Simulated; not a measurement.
```
MoSi2
1.0
   -1.56013     1.60839     3.93729
    1.56013    -1.60839     3.93729
    1.56013     1.60839    -3.93729
Si Mo
2 1
Direct
  0.66532   0.66532   0.00000
  0.33468   0.33468   0.00000
  0.00000   0.00000   0.00000
```

No spin polarisation.

Level of theory: PBE/PAW, scalar-relativistic without spin-orbit coupling. Settings: 25×25×25 k-points, 0.1 eV Fermi–Dirac smearing.

**Question.** Predict the band gap and pressure.

**Answer.** The band gap comes out as zero. The pressure (mean of the normal stresses, compression positive) is 6.5 GPa.

The cells carry an imposed strain or load. Whether these cells are dynamically stable was not tested. The final runs are not spin-polarised. The cell was made from MoSi$_{2}$ (space group I4/mmm, No. 139) by this change: uniaxial strain ε_xx = −3.00 %.
